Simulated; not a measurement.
Base system: NaCl in the rock salt structure (space group Fm-3m, No. 225; a = 5.608 Å). Axes: x, y, z lie along the cube axes.

Level of theory: DFT with r2SCAN, PAW potentials and a 500 eV plane-wave cutoff, no spin-orbit coupling.

For the base:

The pressure is 0.00 GPa, the shortest interatomic distance is 2.804 Å and the valence-band top at Γ comes out as 0.00, 0.00, 0.00 eV.

It is then changed as follows: biaxial strain −4.78 %, plane normal [001], relaxed out of plane (Cartesian); in-plane vectors clamped, the third vector and the atoms free.

Q: What does the calculation give for the pressure after the change?

A: The pressure (mean of the normal stresses, compression positive) goes from zero to 2.98 GPa.

Q: What happens to the valence-band top at Γ?

A: The valence-band top at Γ (three highest levels, from the VBM) goes from 0.00, 0.00, 0.00 eV to 0.00, -0.02, -0.02 eV.

The levels and masses belong to the bands next to the band gap. No phonon test of stability was made.
